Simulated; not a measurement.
A periodic model of amorphous Ti$_{20}$O$_{38}$: The frame is taken from the quench, at a set temperature of 300 K (mean kinetic temperature of the stretch 314 K), run with the CHGNet potential and a short-range wall. O atoms were pushed apart under 1.9 Å during the dynamics, to hinder bonds among them. The volume is set by the preparation, not predicted. It is a model cell: composition and starting density were chosen by hand, and all elements were melted together. Formal charges leave 4 electrons over. Levels lie close to the Fermi energy in this frame, and no moments were tried. The stretch lasted under a few ps.

```xyz
58
Lattice="9.2352 0.0000 0.0000 0.0000 9.2352 0.0000 0.0000 0.0000 9.2352" Properties=species:S:1:pos:R:3 pbc="T T T"
Ti     2.9458     3.1506     2.8921
Ti     0.2805     8.0388     4.2085
Ti     0.0277     5.3490     0.1179
Ti     6.7077     0.8665     1.5256
Ti     5.8201     6.6302     1.4438
Ti     0.1277     0.5367     7.0699
Ti     5.8667     0.2526     7.5268
Ti     3.4326     9.0004     3.0855
Ti     4.2268     4.3605     6.7180
Ti     1.3177     6.4112     6.4662
Ti     3.0131     4.9958     0.3220
Ti     3.4298     1.1358     5.7522
Ti     1.0767     5.0960     3.5282
Ti     4.0092     1.9535     0.2428
Ti     0.9469     0.7954     1.2349
Ti     3.8946     6.6353     4.5262
Ti     7.2309     1.7456     4.7013
Ti     8.6232     3.9989     6.5707
Ti     6.5056     6.0490     7.8859
Ti     6.8898     5.4233     4.1473
O      8.1147     5.8544     6.8702
O      4.1134     0.5767     1.4802
O      1.0346     0.2912     8.6777
O      3.1582     3.7710     8.3002
O      3.9222     8.5762     4.9794
O      6.6292     8.3988     1.5424
O      4.8042     6.0568     0.1380
O      1.4838     6.0895     8.4460
O      1.3348     5.1999     1.5740
O      4.0215     3.6467     1.4852
O      7.6633     0.1963     7.8384
O      6.4254     1.8694     3.1462
O      3.7053     3.0173     5.7052
O      5.3893     5.6866     5.2674
O      0.3315     8.0106     6.2084
O      1.7957     0.9984     6.0244
O      5.7910     7.7144     7.4700
O      5.9104     4.2744     7.4851
O      3.0084     4.9545     3.7629
O      1.8000     6.8959     4.4315
O      7.4927     6.1933     0.2842
O      3.2051     5.9965     6.4528
O      1.6157     8.7837     2.7829
O      8.5502     6.3271     3.9132
O      0.9010     4.6564     5.7909
O      4.4383     7.3296     2.7252
O      6.0498     0.9198     5.8170
O      1.1003     3.3129     3.3103
O      7.4468     3.8773     4.8649
O      6.1592     5.1160     2.4990
O      8.5412     2.1554     6.3173
O      8.4370     0.3469     4.2739
O      3.4039     1.6031     3.7463
O      8.8716     3.8763     8.4534
O      5.8506     1.6554     0.0571
O      8.4771     1.1808     1.4904
O      4.0675     1.0268     7.7056
O      2.0149     2.2356     1.1476
```

Calculation: PBE, scalar-relativistic without spin-orbit coupling (plane waves to 420 eV, PAW). Sampling: the zone centre alone; Fermi-Dirac width 0.02 eV; no spin polarisation. One k-point is coarse where levels lie close to the Fermi energy, as here: forces can move by some tenths of an eV/Å on a denser mesh.

Q: What static pressure (without the ions' kinetic part) does the frame have on this sampling and cutoff?

A: -1.35 GPa

Q: Predict the force on each atom.

A: 
```csv
atom,Fx,Fy,Fz
Ti1,-1.02,-0.08,0.64
Ti2,-0.74,0.36,0.54
Ti3,-0.31,0.31,-0.07
Ti4,-0.66,2.25,0.60
Ti5,0.68,0.27,1.20
Ti6,-0.93,-0.52,0.91
Ti7,0.96,0.63,0.45
Ti8,0.89,0.13,-0.53
Ti9,-0.31,0.46,-0.38
Ti10,0.75,-1.33,0.37
Ti11,-0.09,0.88,0.53
Ti12,1.86,0.22,0.17
Ti13,0.85,0.14,0.79
Ti14,-0.31,-0.09,-0.03
Ti15,0.74,-0.27,-0.80
Ti16,-1.64,0.05,0.63
Ti17,1.43,-0.33,0.73
Ti18,-0.31,0.21,-0.09
Ti19,0.51,-0.08,-0.32
Ti20,-0.55,-0.74,0.34
O21,-0.70,0.12,0.32
O22,-0.49,-0.11,-0.01
O23,-0.30,0.25,0.35
O24,0.63,-0.63,-0.50
O25,-0.55,-0.19,-0.47
O26,-0.41,-2.05,0.11
O27,-1.71,-0.67,-0.71
O28,0.12,0.28,-0.55
O29,0.00,0.07,-0.25
O30,0.14,0.06,-0.95
O31,1.34,0.48,-0.12
O32,-0.60,-0.54,-1.09
O33,0.66,0.59,0.48
O34,0.57,0.42,-0.65
O35,0.11,0.77,-0.47
O36,-1.92,-0.31,0.44
O37,-0.44,-0.86,-0.18
O38,-0.27,0.62,-0.01
O39,-0.08,-0.64,-0.81
O40,0.10,-0.06,0.43
O41,0.47,-0.31,-0.20
O42,-0.21,0.16,-0.18
O43,-1.23,0.66,-1.06
O44,0.43,0.73,-0.68
O45,-0.01,0.13,-0.34
O46,0.13,-0.72,0.56
O47,-0.66,0.34,-0.37
O48,-0.21,0.30,0.50
O49,0.14,-0.96,-0.06
O50,0.73,1.08,0.68
O51,0.45,-0.54,-0.02
O52,-0.07,-0.27,0.16
O53,0.20,-0.62,0.29
O54,0.53,-0.17,0.40
O55,0.73,0.05,-0.40
O56,0.85,0.41,-0.19
O57,-0.61,0.06,-0.41
O58,0.32,-0.41,0.30
```
(forces in eV/Å)
